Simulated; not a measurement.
**A computed series for ZnS: response to strain**

Start from ZnS in the wurtzite structure (space group P6_3mc, No. 186; a = 3.8451 Å, c = 6.3057 Å). Axes: x lies along a and z along c of the hexagonal cell.

Strains are applied to the cell and any free atomic positions relax; under biaxial strain the out-of-plane vector relaxes too.

All numbers come from PBE/PAW, scalar-relativistic without spin-orbit coupling.

Candidates:
(a) biaxial strain +1.14 %, plane normal [001], relaxed out of plane
(b) uniaxial strain ε_xx = +1.40 %
(c) tensor shear ε_yz = +3.54 %
(d) isotropic strain −1.36 %

Base values:

Band gap: 2.08 eV

Q: Order them by band gap, highest first.

A: (d) isotropic strain −1.36 % (2.26 eV), (a) biaxial strain +1.14 %, plane normal [001], relaxed out of plane (2.04 eV), (b) uniaxial strain ε_xx = +1.40 % (2.01 eV), (c) tensor shear ε_yz = +3.54 % (1.95 eV)

Whether these cells are dynamically stable was not tested.
